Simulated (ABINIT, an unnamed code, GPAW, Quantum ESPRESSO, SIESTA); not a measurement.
# a sheet of PtSe2 (3 atoms in the cell) computed with different codes at matched settings

Self-consistent single point.

```xyz
3
Lattice="3.6193 0.0000 0.0000 -1.8096 3.1344 0.0000 0.0000 0.0000 16.9820" Properties=species:S:1:pos:R:3 pbc="T T T"
Pt     0.0000     0.0000     8.4910
Se     0.0000     2.0896     9.9820
Se     1.8096     1.0448     7.0000
```

Shared settings, as the unnamed code writes them: kpoints.mp_grid.grid = 1 1 1; scf.occupations.method = gaussian; scf.occupations.width = 0.01 Ry. Potentials and cutoffs stand in the table.

```
code                                                                                                                                model  largest force (eV/Å)       cutoff
----------------  -----------------------------------------------------------------------------------------------------------------------  --------------------  -----------
unnamed                                                                                                            PBE, default PAW files                 0.114      default
GPAW                                                                                         PBE, GPAW PAW datasets PBE (gpaw-data 1.0.1)                 0.163       550 eV
SIESTA            GGA PBE, numerical atomic orbitals DZP, PseudoDojo PBE standard norm-conserving potentials (rewritten from UPF to PSML)                 1.084  grid 300 Ry
ABINIT                                                                                                        PBE, PAW (JTH v2.0 PBE PAW)                 0.241        21 Ha
Quantum ESPRESSO                                                                        PBE, SSSP 1.1.2 efficiency (PBE) pseudopotentials                 0.105        40 Ry
```

On the unnamed code's run: spin-orbit coupling is off.

The spread over the programs that give each value: largest force within 0.979 eV/Å.

SIESTA uses small atom-centred bases, whose incompleteness enters pressures, forces and empty levels differently from a plane-wave cutoff. In the force vectors, SIESTA (by 0.946) and ABINIT (by 0.103) lie more than 0.08 eV/Å from the median of the plane-wave programs.

On the base mesh (9 9 1) the largest force is 1.162 eV/Å with the unnamed code, 1.173 eV/Å with Quantum ESPRESSO and 0.615 eV/Å with SIESTA.

The table's forces come from the Γ point alone and are far from converged in this small cell: they compare the programs at equal settings and don't give the sheet's real forces.

The starting cell was generated: these elements placed on a structure prototype, without a prior relaxation; it need not be a known phase or ordering of this composition. Its lattice was rescaled in the plane by a random factor within 2.5 % of one.

Left out of this page: CP2K (on another mesh); Elk (not drawn, or without a comparable value).

Keys are those of the unnamed code.
